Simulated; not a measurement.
# cubic LaNiO3 (0 0 1) on tetragonal PbTiO3 (0 0 1) (film strained to the substrate, started from cuts of the bulks and a machine-learned relaxation; slabs Pb3Ti3O9 and La3Ni2O7, which can lie off the formulas)

A periodic stack without vacuum, cubic LaNiO3 (0 0 1) on tetragonal PbTiO3 (0 0 1) (film strained to the substrate, started from cuts of the bulks and a machine-learned relaxation; slabs Pb3Ti3O9 and La3Ni2O7, which can lie off the formulas): substrate slab Pb3Ti3O9, film La3Ni2O7, surface cells [[0, 1], [-1, 0]] and [[0, 1], [-1, 0]], film strained by +0.1 and +0.1 %, outermost planes Ti/O and LaO/LaO as cut, which need not be the usual terminations and can put a slab off its formula.

The start was prepared with a machine-learned potential, and the result is one local minimum, with the in-plane cell held and forces under 0.04 eV/Å; the film can end far from its bulk form.

All values below come from PBE (plane waves to 420 eV, PAW). Spin–orbit coupling is left out; the runs are not spin-polarised. Its k-point mesh 8×8×1, Fermi–Dirac width 0.05 eV.

interface area: 14.7 Å²
period: 24.64 Å
heights between the nearest atoms of the two slabs at the two interfaces: 1.98 and 1.76 Å
La–Ti contacts across the interfaces within 1.22 times the sum of covalent radii: 4, mean 3.44 Å
La–O contacts across the interfaces within 1.22 times the sum of covalent radii: 4, mean 2.60 Å
La–Pb contacts across the interfaces within 1.22 times the sum of covalent radii: 2, mean 4.16 Å
O–Ti contacts across the interfaces within 1.22 times the sum of covalent radii: 1, mean 2.25 Å
not counted above: a short O–Pb contact, between an O of the film and the outermost Pb of the substrate, at the interface opposite to the La–Ti contacts

```xyz
27
Lattice="3.8295 0.0014 -0.2700 0.0002 3.8389 0.0253 -0.1966 1.7702 24.7254" Properties=species:S:1:pos:R:3 pbc="T T T"
Pb     3.2470     3.2718     3.8599
Ti     1.1451     1.3656     1.6277
O      1.2663     1.3533     3.4436
O      1.1096     3.2876     1.2802
O      3.0264     1.3689     1.1343
Pb     3.5283     3.2426     8.2663
Ti     1.4743     1.3380     6.0713
O      1.6051     1.3258     7.8712
O      1.4316     3.2584     5.7108
O      3.3508     1.3390     5.5615
Pb     3.3453     3.2117    12.8832
Ti     1.7446     1.3081    10.4651
O      1.9583     1.2964    12.2807
O      1.7806     3.2308    10.1256
O      3.6737     1.3125     9.9408
La     2.1716     5.1087    16.3899
Ni     0.3630     3.1794    18.2368
O      0.3318     5.1011    17.9056
O      2.2655     3.1775    17.9901
O     -1.3213     3.1968    15.1968
La     2.4439     5.0962    20.3397
Ni     0.6456     3.1632    22.2074
O      0.6449     5.0831    22.1439
O      2.5565     3.1642    22.0153
O      0.5038     3.1757    20.2899
La     2.7102     5.0700    24.1167
O      0.7784     3.1505    24.1069
```
